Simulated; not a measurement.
Run on a (111) slab of Tc (cut from a parent of space group no. 194; 14 atoms in the cell): self-consistent single point

Computed with PBE, PAW files (plane waves).

This input was run:

Input:
```yaml
crystal:
  lattice:
    - [4.793457, 0.000000, 0.000000]
    - [2.396728, 4.654987, 0.000000]
    - [0.000000, 0.000000, 18.491900]
  atoms:
    - { symbol: Tc, position_ang: [3.952500, 1.532883, 5.000006] }
    - { symbol: Tc, position_ang: [2.354680, 3.654705, 5.653307] }
    - { symbol: Tc, position_ang: [1.555769, 1.121545, 6.306496] }
    - { symbol: Tc, position_ang: [4.751408, 3.243372, 6.959704] }
    - { symbol: Tc, position_ang: [3.952500, 0.710207, 7.612893] }
    - { symbol: Tc, position_ang: [2.354682, 2.832034, 8.266101] }
    - { symbol: Tc, position_ang: [1.555769, 0.298869, 8.919309] }
    - { symbol: Tc, position_ang: [4.751409, 2.420696, 9.572591] }
    - { symbol: Tc, position_ang: [6.349231, 4.542523, 10.225799] }
    - { symbol: Tc, position_ang: [2.354682, 2.009358, 10.879007] }
    - { symbol: Tc, position_ang: [3.952500, 4.131185, 11.532196] }
    - { symbol: Tc, position_ang: [4.751409, 1.598020, 12.185404] }
    - { symbol: Tc, position_ang: [6.349226, 3.719847, 12.838704] }
    - { symbol: Tc, position_ang: [2.354678, 1.186682, 13.491894] }
basis:
  ecutwfc: 36.7 Ry
kpoints:
  mp_grid: { grid: [6, 6, 1] }
hamiltonian:
  xc: pbe
  pseudopotentials: { paw: { folder: ./paw }, kind: paw }
efield:
  axis: 3
  dipole_correction: true
scf:
  occupations: { method: cold, width: 0.01 Ry }
output:
  forces: true
  eigenvalues: true
```

The program printed (abridged):

```
WARN basis.ecutwfc = 499.3289376138798 eV is below the records' recommended cutoff, and the density's cutoff is lower with it unless basis.ecutrho_ratio is …
WARN dft: RAYON_NUM_THREADS=1 ignored (pool sized by the plan → 1); use --threads N
Pseudopotentials: kind: paw
Pseudopotential: Tc, paw, valence charge 15
Crystal: 14 atoms, lattice volume = 412.619 Å³
Basis set: ecut = 499.3289376138798 eV, 10503 PW (Γ), exchange–correlation on 72×80×270 points (8 copies of the dense FFT grid, shifted against one another)
Bands: 126, of which v1, the nominal top of the filled ones, is band 105 counted from 1 (104 counted from 0)
Symmetry: 1 space group operations
Space group: P1 (ITA 1), of the structure as read, at distance tolerance 7.4e-5 Å
k-points: 20 of 36 (time reversal used)
Initial density: superposition of atomic densities (neutral atoms: chi_scale 0, normalization atom)
Initial wavefunctions: pseudopotential atomic-orbital guess
Eigensolver: davidson
Functional: x = pbe(κ = 0.804, μ = 0.2195149727645171), c = pbe(β = 0.06672455060314922)
SCF iter   1: F=—  HF=-75574.830463 eV  |F-HF|=—  |Δ(HF+E_count)|=         —  Δρ=6.27e-2  dr2=2.00e2  ethr=3.10e-3  p=0.000 e·Å  D=2.08e-8 V/Å  ΔV_dip=-0.00 eV  dr2_dipole=4.11e-7  V_vac-E_F(+/−)=8.66/8.67 eV  ⟨swp⟩=8.0  Hψ=11555  notcnv=0
all-band conjugate gradients solve this SCF's bands
efield: sawtooth ramp at fractional position 0.9500 (placed from the atoms, in the widest stretch of the axis that holds none …
preconditioner: auto → LDOS
SCF iter   2: F=—  HF=-75568.395942 eV  |F-HF|=—  |Δ(HF+E_count)|=    6.43e0  S|Δr|=    0.00e0  Δρ=6.02e-2  dr2=1.47e2  ethr=3.10e-3  p=-0.001 e·Å  D=-4.80e-4 V/Å  ΔV_dip=0.01 eV  dr2_dipole=6.02e-4  V_vac-E_F(+/−)=1.79/1.78 eV  ⟨swp⟩=4.0  Hψ=5943  [...]
SCF iter   3: F=—  HF=-75563.966217 eV  |F-HF|=—  |Δ(HF+E_count)|=    4.43e0  S|Δr|=    0.00e0  Δρ=1.20e-2  dr2=6.27e0  ethr=3.10e-3  p=0.000 e·Å  D=1.44e-4 V/Å  ΔV_dip=-0.00 eV  dr2_dipole=1.93e-8  V_vac-E_F(+/−)=5.23/5.23 eV  ⟨swp⟩=4.5  Hψ=5306  [...]
SCF iter   4: F=—  HF=-75563.499636 eV  |F-HF|=—  |Δ(HF+E_count)|=   4.67e-1  S|Δr|=    0.00e0  Δρ=3.55e-3  dr2=1.13e-1  ethr=2.99e-3  p=0.000 e·Å  D=1.01e-4 V/Å  ΔV_dip=-0.00 eV  dr2_dipole=1.59e-8  V_vac-E_F(+/−)=4.22/4.22 eV  ⟨swp⟩=2.3  Hψ=2815  [...]
SCF iter   5: F=—  HF=-75563.502617 eV  |F-HF|=—  |Δ(HF+E_count)|=   2.98e-3  S|Δr|=    0.00e0  Δρ=1.98e-3  dr2=1.55e-1  ethr=5.38e-5  p=-0.000 e·Å  D=-1.80e-5 V/Å  ΔV_dip=0.00 eV  dr2_dipole=9.05e-7  V_vac-E_F(+/−)=3.83/3.83 eV  ⟨swp⟩=3.0  Hψ=4347  [...]
SCF iter   6: F=—  HF=-75563.492591 eV  |F-HF|=—  |Δ(HF+E_count)|=   1.00e-2  S|Δr|=    0.00e0  Δρ=4.59e-4  dr2=5.22e-3  ethr=5.38e-5  p=-0.000 e·Å  D=-6.72e-6 V/Å  ΔV_dip=0.00 eV  dr2_dipole=2.58e-7  V_vac-E_F(+/−)=3.93/3.93 eV  ⟨swp⟩=2.1  Hψ=2940  [...]
SCF iter   7: F=—  HF=-75563.492539 eV  |F-HF|=—  |Δ(HF+E_count)|=   5.20e-5  S|Δr|=    0.00e0  Δρ=1.19e-4  dr2=2.50e-4  ethr=2.49e-6  p=-0.000 e·Å  D=-5.33e-6 V/Å  ΔV_dip=0.00 eV  dr2_dipole=6.62e-11  V_vac-E_F(+/−)=3.95/3.96 eV  ⟨swp⟩=2.0  Hψ=3378 [...]
SCF iter   8: F=—  HF=-75563.492526 eV  |F-HF|=—  |Δ(HF+E_count)|=   1.32e-5  S|Δr|=    0.00e0  Δρ=3.14e-5  dr2=1.00e-5  ethr=1.19e-7  p=-0.000 e·Å  D=-4.51e-6 V/Å  ΔV_dip=0.00 eV  dr2_dipole=2.37e-14  V_vac-E_F(+/−)=3.95/3.95 eV  ⟨swp⟩=2.0  Hψ=3480 [...]
SCF iter   9: F=—  HF=-75563.493469 eV  |F-HF|=—  |Δ(HF+E_count)|=   9.43e-4  S|Δr|=    0.00e0  Δρ=8.51e-6  dr2=6.08e-7  ethr=4.78e-9  p=-0.000 e·Å  D=-4.66e-6 V/Å  ΔV_dip=0.00 eV  dr2_dipole=7.84e-11  V_vac-E_F(+/−)=3.95/3.95 eV  ⟨swp⟩=2.0  Hψ=3693 [...]
SCF iter  10: F=-75563.493469 eV  HF=-75563.493469 eV  |F-HF|=1.41e-8  |Δ(HF+E_count)|=   1.36e-7  S|Δr|=    0.00e0  Δρ=2.80e-6  dr2=4.11e-8  ethr=4.76e-11  p=-0.000 e·Å  D=-4.46e-6 V/Å  ΔV_dip=0.00 eV  dr2_dipole=4.32e-12  V_vac-E_F(+/−)=3.95/3.95 [...]
WARN: efield: at this solve's end the planar-averaged density reaches 4.11e-4 e/Å³ inside the ramp window [0.8959, 0.1041] (bound 1e-5 e/Å³) …
SCF 1 converged in 10 iterations: F = -75563.493469 eV  dr2 = 4.11e-8
SCF converged after 10 iterations
Stability not checked (fill_not_monotonic)
Free energy (F): -75563.493469 eV
Harris-Foulkes:  -75563.493469 eV  (|F-HF|=1.41e-8)
Internal energy: -75563.495528 eV  (E = F + TS)
E sigma→0 (E₀):  -75563.494155 eV
Entropy (-TS):   0.002059 eV (0.147 meV/atom)
Fermi energy:    8.929464 eV
Dipole field:    D = -0.000006 V/Å  (p = -0.000015 e·Å, saw-weighted, corrected)
Work function:   Φ+ = withheld (plateau slope 3.9e-2 eV/Å)   Φ− = withheld (plateau slope 2.6e-2 eV/Å)
Levels:          The Fermi level and band energies are counted from a zero that moves with the ramp; work functions are not
Vacuum region:   at the solve's end the planar-averaged density reaches 4.11e-4 e/Å³ inside the ramp window [0.8959, 0.1041] (bound 1e-5 e/Å³)
--- Per-component energies (eV) ---
  E_band       = -3483.190821
  E_kinetic    = 8703.159294
  E_local      = -156990.280323  (includes V_loc(G=0)·N_el)
  E_nonlocal   = 4004.005997
  E_hartree    = 73293.548768
  E_xc         = -3334.459917
  E_vxc        = -4104.054624  (∫ρ·V_xc dr)
  E_paw        = -45895.049470  (= ΣΔE_a)
  E_vpaw       = -1683.106815  (= ΣTr[D̂ρ^β])
  E_aug_tail   = -0.000408  (compensation charges beyond the density's cutoff)
  E_efield     = 0.000000  (sawtooth field / dipole correction)
  E_vefield    = 0.000000  (∫n·V_field dr)
  E_ewald      = 44655.580530
  E_smearing   = 0.002059  (= −TS)
  E_closure    = 0.000000  (closes the sum)
  Σ components = -75563.493469   (vs F -75563.493469, Δ=0.00e0)
--- Forces (eV/Å), atoms counted from 1 ---
  atom   1  Tc    -0.53683047    -0.14254302     2.05389162
  atom   2  Tc     0.37900227     0.38908377     0.89922577
  atom   3  Tc     0.59502011     0.28713283    -0.64290687
  atom   4  Tc    -0.56184574    -0.44272519    -0.95225170
  atom   5  Tc     0.28480169     0.10933587    -0.51880493
  atom   6  Tc    -0.15808709    -0.20152068    -0.67819321
  atom   7  Tc     0.05915921     0.19630155    -0.04406776
  atom   8  Tc    -0.05909361    -0.19625025     0.04419126
  atom   9  Tc     0.15809706     0.20149666     0.67848175
  atom  10  Tc    -0.28488580    -0.10924776     0.51900576
  atom  11  Tc     0.56176382     0.44267605     0.95227905
  atom  12  Tc    -0.59501495    -0.28722805     0.64297617
  atom  13  Tc    -0.37894716    -0.38907747    -0.90008102
  atom  14  Tc     0.53686221     0.14256624    -2.05374259
  max |Σ_I F_I| component: 3.28e-6 eV/Å
--- Band table (eV; the first three rows and the last of 20) ---
  k-point 0: bands = ["-57.9444", "-57.8938", "-57.7904", "-57.7695", "-57.7573", "-57.7560", "-57.7383", "-57.7217", "-57.6871", "-57.6630", "-57.6515", "-57.6498", "-57.5257", "-57.5256", "-30.4752", "-30.4101", "-30.4040", "-30.3385", "-30.2894", [...]
  k-point 1: bands = ["-57.9327", "-57.8845", "-57.7866", "-57.7761", "-57.7654", "-57.7622", "-57.7390", "-57.7238", "-57.6843", "-57.6645", "-57.6519", "-57.6498", "-57.5272", "-57.5271", "-30.4281", "-30.4123", "-30.3371", "-30.3030", "-30.2878", [...]
  k-point 2: bands = ["-57.9004", "-57.8595", "-57.8080", "-57.7880", "-57.7775", "-57.7675", "-57.7392", "-57.7254", "-57.6812", "-57.6679", "-57.6522", "-57.6498", "-57.5302", "-57.5300", "-30.3817", "-30.2812", "-30.2655", "-30.2593", "-30.2219", [...]
  k-point 19: bands = ["-57.8543", "-57.8419", "-57.8251", "-57.8181", "-57.7618", "-57.7581", "-57.7327", "-57.7277", "-57.7135", "-57.6687", "-57.6657", "-57.6571", "-57.5265", "-57.5265", "-30.3875", "-30.3835", "-30.3096", "-30.2781", [...]
```

The run converged in 10 iterations.

The starting cell comes from a database of computed structures (which also holds hypothetical and non-ambient phases and stackings), without a prior relaxation at this level. The slab is cut from that crystal, and its faces are unrelaxed. Its lattice was rescaled in the plane by a random factor within 2.5 % of one. Spin polarisation is off. Forces in this geometry exceed 1 eV/Å. The cutoff lies below the one recommended for these files.

Cost on one core of a shared machine: roughly 80 s.
